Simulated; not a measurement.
Start from K$_{2}$Sn$_{2}$O$_{3}$ (space group R-3m, No. 166; a = 6.0216 Å, c = 14.0887 Å (hexagonal axes)). Axes: x lies along a and z along c of the hexagonal cell.

Levels (PAW): PBEsol (420 eV, without spin-orbit coupling); HSE06 (420 eV, no spin-orbit coupling).

Its gap is 0.98 eV with PBEsol and 1.70 eV with HSE06.

The change: uniaxial stress, 5 GPa compression along z, with the cell and atoms free to relax against it.

With PBEsol the gap becomes 0.77 eV.

### Question
If the HSE06 correction stayed the same, what would the HSE06 gap be, and what does the HSE06 run give?

### Answer
A rigid correction of +0.72 eV gives 1.49 eV. The HSE06 run gives 1.48 eV, so the two effects roughly add.

Single points use the geometry relaxed with PBEsol. Load acts through the strain it causes; cell and atoms are relaxed under it. Stability under load was not tested beyond the relaxation.
